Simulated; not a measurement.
Results of PBE-D3(BJ) (PAW) for BeBr2 (Ibam, No. 72).

Numerical settings: plane-wave cutoff 500 eV, scalar-relativistic PAW data made under PBE.

Computed at the level's own relaxed cell.

Q: Predict the volume per atom.

A: 
* **volume per atom**: 26.45 Å³/atom

The program is a code for electronic structure.
